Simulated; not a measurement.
We consider cubic perovskite BaLiF3, described by PBE-D4 (plane waves, PAW).

Settings: plane-wave cutoff 500 eV, scalar-relativistic PAW data made under PBE.

Computed at the level's own relaxed cell.

Task: What does this level give for the equilibrium volume per atom and equilibrium lattice constant a?

Result: 
* **equilibrium volume per atom**: 12.90 Å³/atom
* **equilibrium lattice constant a**: 4.010 Å

Note: the relaxation could not lower the start's symmetry, so the cell can be a saddle point above a distorted one.

Spin–orbit coupling is not included.

Computed values are for the static lattice.

Computing time: around 40 core-seconds (rough).

The program is a first-principles code.
